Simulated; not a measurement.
Input and output of a relaxation of the atoms for Lu (P-3m1, 2 atoms in the cell).

Method: PBE (plane waves, PAW).

The change in words: one atom moved by 0.15 angstrom; relax: default → atoms; relax.f_tol: default → 0.01 eV/Å. Reference geometry:
```
Lu
1.0
    1.74125    -3.01593     0.00000
    1.74125     3.01593     0.00000
    0.00000     0.00000     5.52225
Lu
2
Direct
  0.33333   0.66667   0.25000
  0.66667   0.33333   0.75000
```

Reference input (self-consistent single point, DFT, PBE, plane waves, default PAW files): basis.ecutwfc = 420 eV; kpoints.mp_grid.grid = 11 11 6; hamiltonian.xc = pbe; hamiltonian.pseudopotentials = {kind: paw} (the program's default PAW files); scf.occupations.method = gaussian; scf.occupations.width = 0.1 eV. This run's input differs from it in these lines:

Input:
```diff
@@ -7,4 +7,4 @@
   atoms:
-    - { symbol: Lu, position_ang: [1.74125000, 1.00531102, 1.38056250] }
-    - { symbol: Lu, position_ang: [1.74125000, -1.00531102, 4.14168750] }
+    - { symbol: Lu, position_ang: [1.74125000, 1.00531301, 1.53056338] }
+    - { symbol: Lu, position_ang: [1.74125000, -1.00531301, 4.14168750] }
 basis:
@@ -22,2 +22,4 @@
     width: 0.1 eV
+relax:
+  f_tol: 0.01
 output:
```

Log, with long lists cut:

```
   [... SCF lines of the steps left out ...]
relax step   1: F+E_penalty+E_count = -29464.80786359 eV  Δ(F+E_penalty+E_count) = +0.000e0 eV  max|allowed force component| = 6.689e-1 eV/Å  Δτ_max = 0.0000 Å  (7 SCF iters, dr2 threshold 2.50e-6 eV, accepted)
relax step   2: F+E_penalty+E_count = -29464.83767860 eV  Δ(F+E_penalty+E_count) = -2.982e-2 eV  max|allowed force component| = 4.209e-1 eV/Å  Δτ_max = 0.1226 Å  (8 SCF iters, dr2 threshold 2.80e-5 eV, accepted)
relax step   3: F+E_penalty+E_count = -29464.85767712 eV  Δ(F+E_penalty+E_count) = -2.000e-2 eV  max|allowed force component| = 2.586e-3 eV/Å  Δτ_max = 0.0474 Å  (7 SCF iters, dr2 threshold 1.11e-5 eV, accepted)
relax step   4: F+E_penalty+E_count = -29464.85767948 eV  Δ(F+E_penalty+E_count) = -2.354e-6 eV  max|allowed force component| = 2.066e-3 eV/Å  Δτ_max = 0.0000 Å  (4 SCF iters, accepted)
the relaxation is at rest under the 12 symmetry operations that the run kept from its start: a minimum is not shown …
Stability not checked: this state was not tested for a lower state beside it, because too few of the mixer's solves of this state at the end of the SCF gave a …
Free energy (F): -29464.857679 eV
Internal energy: -29464.842839 eV  (E = F + TS)
E sigma→0 (E₀):  -29464.850259 eV
Entropy (-TS):   -0.014840 eV (-7.420 meV/atom)
Fermi energy:    13.789302 eV
--- Forces (eV/Å), atoms counted from 1 ---
  atom   1  Lu     0.00000000     0.00000000     0.00206600
   [... lines left out ...]
--- Relaxed structure (4 steps of the walk, 4 accepted, 0 SCFs on fresh bases) ---
  F+E_penalty+E_count = -29464.85767948 eV   max|allowed force component| = 2.066e-3 eV/Å
  atoms:
    - { symbol: Lu, position: [0.33333333333333326, 0.6666666666666666, 0.2635393033830489] }
    - { symbol: Lu, position: [0.6666666666666666, 0.33333333333333326, 0.7636236972054793] }
```

The run converged. 

Summary of the result:
* **Free energy E − TS (on the zero of these files)**: -29464.8577 eV
* **Fermi level (on the code's own zero)**: 13.79 eV
* **Pressure**: 0.11 GPa
* **Largest force (vector length)**: 0.002 eV/Å
* **Relaxation steps**: 4

The starting cell has typed, rounded lattice constants, without a prior relaxation at this level. Its lattice was rescaled by up to half a per cent. For this run, on top of that: one atom moved by 0.15 angstrom. The relaxation keeps the symmetry of its start, so its end need not be a minimum. The program's pressure includes its estimate of the finite-basis (Pulay) stress.
